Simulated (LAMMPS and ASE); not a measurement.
Interatomic potentials scored against PBE on 5 thermal frames of Ge (diamond structure), 64 atoms, from DFT MD at 1110 K and 0 GPa (started from the crystal; by its diffusion the run was solid).

Reference: DFT, PBE, plane waves, the unnamed code's default PAW set, run with the unnamed code at one k-point, whose own sampling error enters the misses (most for metals); rms force 0.82 eV/Å, static pressure -1.1 GPa, which carries the basis error of a finite cutoff. Potentials ran in LAMMPS and ASE. The MPtrj networks were trained on PBE and PBE+U, and their training set holds relaxations of crystals, many of these compositions among them. Potentials trained on another functional, or fitted to measurement, also carry the gap between that and the reference.

- SevenNet-l3i5: SevenNet-l3i5, trained on MPtrj
- Ge.tersoff: classical MD, LAMMPS pair style tersoff, file Ge.tersoff
- SiCGe.tersoff-Si(D)-Ge: classical MD, LAMMPS pair style tersoff, file SiCGe.tersoff (SiCGe.tersoff-Si(D)-Ge)
- SevenNet-0: SevenNet-0, trained on MPtrj
- SNAP Ge_Zuo_JPCA2020.snap: classical MD, LAMMPS pair style snap, file Ge_Zuo_JPCA2020.snap
- fitted Lennard-Jones: Lennard-Jones 12-6 pair potential, with sigma and epsilon fitted to these very forces
- SNAP Ge_Zuo_JPCA2020.quadratic.snap: classical MD, LAMMPS pair style snap, file Ge_Zuo_JPCA2020.quadratic.snap
- CHGNet r2SCAN: CHGNet transfer-learned on r2SCAN data
- CHGNet 0.3.0: CHGNet 0.3.0, trained on MPtrj (PBE and PBE+U)

**Question.** Which of these can stand in for the reference forces here, and which do worse than predicting no force at all?

**Answer.** Best of all: SevenNet-l3i5, 18 % of the rms force. Best of those that run as cheap classical or fitted potentials: SNAP Ge_Zuo_JPCA2020.quadratic.snap, 31 %. Within 20 %: SevenNet-l3i5. Worse than zero force: Ge.tersoff, SiCGe.tersoff-Si(D)-Ge. All, as per cent of the rms force: SevenNet-l3i5 18, SevenNet-0 25, SNAP Ge_Zuo_JPCA2020.quadratic.snap 31, SNAP Ge_Zuo_JPCA2020.snap 32, CHGNet 0.3.0 43, fitted Lennard-Jones 48, CHGNet r2SCAN 66, SiCGe.tersoff-Si(D)-Ge 165, Ge.tersoff 181.

Caution: the potential Ge.tersoff is fitted to germanene, a single layer, and not to bulk or liquid Ge.
